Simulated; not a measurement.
# Worked example: self-consistent single point of Ti3Zn (I4/mmm, 4 atoms in the cell) in the unnamed code

Method of the run: LDA (PW92), default PAW files made with PBE (plane waves; the unnamed code).

Input:

Unnamed-code input:
```yaml
crystal:
  lattice:
    - [-1.969215, 1.969215, 4.203974]
    - [1.969215, -1.969215, 4.203974]
    - [1.969215, 1.969215, -4.203974]
  atoms:
    - { symbol: Ti, position: [0.750000, 0.250000, 0.500000], spin: 1.0 }
    - { symbol: Ti, position: [0.250000, 0.750000, 0.500000], spin: 1.0 }
    - { symbol: Ti, position: [0.500000, 0.500000, 0.000000], spin: 1.0 }
    - { symbol: Zn, position: [0.000000, 0.000000, 0.000000] }
basis:
  ecutwfc: 420.0 eV
kpoints:
  mp_grid: { grid: [8, 8, 8] }
hamiltonian:
  xc: lda
  pseudopotentials: { kind: paw }
magnetization:
  spin_polarized: true
scf:
  occupations: { method: fermi_dirac, width: 0.1 eV }
output:
  forces: true
  eigenvalues: true
  stress: true
```

Output (repeated stretches shortened):

```
WARN dft: RAYON_NUM_THREADS=1 ignored (pool sized by the plan → 1); use --threads N
Pseudopotentials: kind: paw
Pseudopotential: Ti, paw, valence charge 12
Pseudopotential: Zn, paw, valence charge 12
Crystal: 4 atoms, lattice volume = 65.209 Å³
Basis set: ecut = 420 eV, 1307 PW (Γ)
Bands: 31, of which v1, the nominal top of the filled ones, is band 24 counted from 1 (23 counted from 0)
Symmetry: 16 space group operations
Space group: I4/mmm (ITA 139), of the structure as read, at distance tolerance 4.0e-5 Å
Magnetic group: BNS 139.531 (UNI 1191), of the structure as read, at distance tolerance 4.0e-5 Å
k-points: 59 of 512
PAW frozen core: Ti, regenerated for the run's functional, and the local potential with it
PAW frozen core: Zn, regenerated for the run's functional, and the local potential with it
Initial density: superposition of atomic densities (chi_scale 0.1, normalization cell)
Starting moments: Σ|m| = 3 μB on 3 of 4 sites
Initial wavefunctions: pseudopotential atomic-orbital guess
Eigensolver: davidson
Functional: x = slater, c = lda
SCF iter   1: F=—  HF=-10599.010407 eV  |F-HF|=—  |Δ(HF+E_count)|=         —  Δρ=7.02e-2 (↑7.02e-2 ↓4.71e-2)  dr2=4.05e0  dr2_m=1.12e0  M=0.347 μB ∫|m|=0.432 μB  β_m=0.30  ethr=3.10e-3  ⟨swp⟩=4.5  Hψ=12638  notcnv=0
Mixer restart at iter 1: flushing history
all-band conjugate gradients solve this SCF's bands
preconditioner: auto → Kerker (q_TF=auto, 2.592 Å⁻¹)
spin=Collinear: Kerker preconditioning applied to the charge; magnetization (m = ρ↑ − ρ↓) channel mixes plain (no charge-response kernel on spin).
SCF iter   2: F=—  HF=-10597.982948 eV  |F-HF|=—  |Δ(HF+E_count)|=    1.03e0  Δρ=4.30e-2 (↑4.30e-2 ↓2.61e-2)  dr2=9.98e-1  dr2_m=5.81e-1  M=0.319 μB ∫|m|=0.375 μB  β_m=0.43  ethr=3.10e-3  ⟨swp⟩=2.0  Hψ=6817  notcnv=0
SCF iter   3: F=—  HF=-10597.642901 eV  |F-HF|=—  |Δ(HF+E_count)|=   3.40e-1  Δρ=1.92e-2 (↑1.92e-2 ↓1.86e-2)  dr2=5.08e-1  dr2_m=1.36e-1  M=0.200 μB ∫|m|=0.229 μB  β_m=0.46  ethr=2.08e-3  ⟨swp⟩=2.0  Hψ=6737  notcnv=0
SCF iter   4: F=—  HF=-10597.656286 eV  |F-HF|=—  |Δ(HF+E_count)|=   1.34e-2  Δρ=6.10e-3 (↑3.27e-3 ↓6.10e-3)  dr2=7.33e-2  dr2_m=6.32e-3  M=0.066 μB ∫|m|=0.077 μB  β_m=0.67  ethr=1.06e-3  ⟨swp⟩=2.1  Hψ=5901  notcnv=0
SCF iter   5: F=—  HF=-10597.654276 eV  |F-HF|=—  |Δ(HF+E_count)|=   2.01e-3  Δρ=2.26e-3 (↑2.24e-3 ↓2.26e-3)  dr2=5.87e-3  dr2_m=1.66e-4  M=0.002 μB ∫|m|=0.009 μB  β_m=0.84  ethr=1.53e-4  ⟨swp⟩=2.0  Hψ=6829  notcnv=0
SCF iter   6: F=—  HF=-10597.657387 eV  |F-HF|=—  |Δ(HF+E_count)|=   3.11e-3  Δρ=4.85e-4 (↑4.77e-4 ↓4.85e-4)  dr2=3.37e-4  dr2_m=2.02e-5  M=0.005 μB ∫|m|=0.006 μB  β_m=0.86  ethr=1.22e-5  ⟨swp⟩=2.1  Hψ=4866  notcnv=0
SCF iter   7: F=—  HF=-10597.657275 eV  |F-HF|=—  |Δ(HF+E_count)|=   1.13e-4  Δρ=1.44e-4 (↑1.07e-4 ↓1.44e-4)  dr2=3.31e-5  dr2_m=6.46e-7  M=0.001 μB ∫|m|=0.002 μB  β_m=0.86  ethr=7.01e-7  ⟨swp⟩=2.0  Hψ=5126  notcnv=0
SCF iter   8: F=—  HF=-10597.657298 eV  |F-HF|=—  |Δ(HF+E_count)|=   2.36e-5  Δρ=4.58e-5 (↑4.58e-5 ↓3.42e-5)  dr2=2.54e-6  dr2_m=2.51e-7  M=0.000 μB ∫|m|=0.001 μB  β_m=0.89  ethr=6.89e-8  ⟨swp⟩=2.0  Hψ=6756  notcnv=0
SCF iter   9: F=—  HF=-10597.657299 eV  |F-HF|=—  |Δ(HF+E_count)|=   4.07e-7  Δρ=2.38e-5 (↑2.20e-5 ↓2.38e-5)  dr2=1.08e-6  dr2_m=4.99e-8  M=0.000 μB ∫|m|=0.000 μB  β_m=0.95  ethr=5.29e-9  ⟨swp⟩=2.6  Hψ=7226  notcnv=0
SCF iter  10: F=—  HF=-10597.657298 eV  |F-HF|=—  |Δ(HF+E_count)|=   3.12e-7  Δρ=8.31e-6 (↑8.31e-6 ↓5.40e-6)  dr2=1.83e-7  dr2_m=1.56e-9  M=0.000 μB ∫|m|=0.000 μB  β_m=0.97  ethr=2.25e-9  ⟨swp⟩=2.0  Hψ=5134  notcnv=0
SCF iter  11: F=—  HF=-10597.657298 eV  |F-HF|=—  |Δ(HF+E_count)|=   7.29e-8  Δρ=2.02e-6 (↑2.02e-6 ↓1.29e-6)  dr2=6.71e-9  dr2_m=3.30e-10  M=0.000 μB ∫|m|=0.000 μB  β_m=0.99  ethr=3.82e-10  ⟨swp⟩=2.0  Hψ=4708  notcnv=0
SCF iter  12: F=-10597.657298 eV  HF=-10597.657298 eV  |F-HF|=1.58e-8  |Δ(HF+E_count)|=  5.09e-10  Δρ=2.04e-6 (↑1.66e-6 ↓2.04e-6)  dr2=1.68e-8  dr2_m=2.31e-11  M=0.000 μB ∫|m|=0.000 μB  ethr=1.40e-11  ⟨swp⟩=1.4  Hψ=10418  notcnv=0
SCF 1 converged in 12 iterations: F = -10597.657298 eV  dr2 = 1.68e-8
the search or the solves at the SCF's close seem to have found levels that the self-consistency loop had missed (the run counts 1) …
WARN: the starting moments were not kept: the SCF closed with an absolute magnetisation of 1.8e-5 μB, where they sum to 3 μB in size (3 sites) …
SCF converged after 12 iterations
Magnetization: 0.0000 μB (24.0000 up, 24.0000 down)
Absolute magnetization: 0.0000 μB (∫|ρ↑−ρ↓|, with the PAW one-centre terms)
Spin contamination: 0.0000 ħ² per cell (⟨S²⟩ above its minimum at these occupations)
Per-site moments (μB) at R_I (Å): [(4.254353731133065e-6, 1.1487673560942704), (4.254353731286619e-6, 1.1487673560942704), (-6.806866460750054e-6, 1.1487673560942704), (1.0280157636876304e-7, 1.1487673560942704)]
Free energy (F): -10597.657298 eV
Harris-Foulkes:  -10597.657298 eV  (|F-HF|=1.58e-8)
Internal energy: -10597.516984 eV  (E = F + TS)
E sigma→0 (E₀):  -10597.587141 eV
Entropy (-TS):   -0.140314 eV (-35.079 meV/atom)
Fermi energy:    12.673673 eV
--- Per-component energies (eV) ---
  E_band       = -405.321440
  E_kinetic    = 949.515868
  E_local      = -3919.126803  (includes V_loc(G=0)·N_el)
  E_nonlocal   = 647.000078
  E_hartree    = 1620.111428
  E_xc         = -426.901647
  E_vxc        = -420.103927  (∫ρ·V_xc dr)
  E_paw        = -4747.181289  (= ΣΔE_a)
  E_vpaw       = -902.830349  (= ΣTr[D̂ρ^β])
  E_aug_tail   = -0.000054  (compensation charges beyond the density's cutoff)
  E_ewald      = -4723.469558
  E_core_change = 2.534992  (= ΣΔE_core)
  E_smearing   = -0.140314  (= −TS)
  E_closure    = -0.000000  (closes the sum)
  Σ components = -10597.657298   (vs F -10597.657298, Δ=0.00e0)
--- Forces (eV/Å), atoms counted from 1 ---
  atom   1  Ti     0.00000000    -0.00000000     0.00000000
   [... zero for the other atoms too ...]
  max |Σ_I F_I| component: 6.94e-18 eV/Å
--- Stress (GPa, compression-positive) ---
       -8.803883       0.000000       0.000000
        0.000000      -8.803883       0.000000
        0.000000      -0.000000      -9.481194
  P = ⅓ Tr σ = -9.0297 GPa (-90.297 kbar)
  The stress holds the Pulay correction. Without it, at fixed plane waves, as pw.x and ABINIT print it: P = -9.0698 GPa
--- Band table (eV; the first three rows and the last of 118) ---
  k-point 0 ↑: bands = ["-43.3438", "-43.2089", "-43.1398", "-20.1074", "-20.0115", "-20.0115", "-19.9051", "-19.9051", "-19.7691", "-19.5602", "-19.5230", "-19.5230", "5.4453", "5.8205", "5.8413", "5.8435", "5.9183", "5.9183", "10.6107", "10.7017", [...]
  k-point 1 ↑: bands = ["-43.3335", "-43.2087", "-43.1498", "-20.1149", "-19.9991", "-19.9448", "-19.9375", "-19.9091", "-19.7382", "-19.6040", "-19.5670", "-19.5178", "5.7565", "5.8553", "5.8701", "5.8805", "5.9046", "5.9211", "10.7683", "10.9176", [...]
  k-point 2 ↑: bands = ["-43.3084", "-43.2085", "-43.1740", "-20.1466", "-20.0126", "-19.9473", "-19.9254", "-19.7891", "-19.7562", "-19.6902", "-19.5912", "-19.5065", "5.8424", "5.8679", "5.9152", "5.9197", "5.9349", "6.7303", "10.2609", "11.4775", [...]
  k-point 58 ↓: bands = ["-43.2792", "-43.2740", "-43.1400", "-20.1057", "-20.1057", "-19.8987", "-19.7897", "-19.7897", "-19.7848", "-19.7616", "-19.5422", "-19.5422", "5.7534", "5.8028", "5.8590", "5.8735", "5.8735", "7.0578", "8.4759", "10.4484", [...]
```

The run converged in 12 iterations.

The starting cell comes from a database of computed structures (which also holds hypothetical and non-ambient phases and stackings), without a prior relaxation at this level. Its lattice was rescaled by up to half a per cent. The starting moments vanished: the run ended non-magnetic. The program warned that a starting moment was not kept. With a pressure of about -9 GPa the cell is away from its equilibrium volume at this level. The unnamed code's pressure includes its estimate of the finite-basis (Pulay) stress.
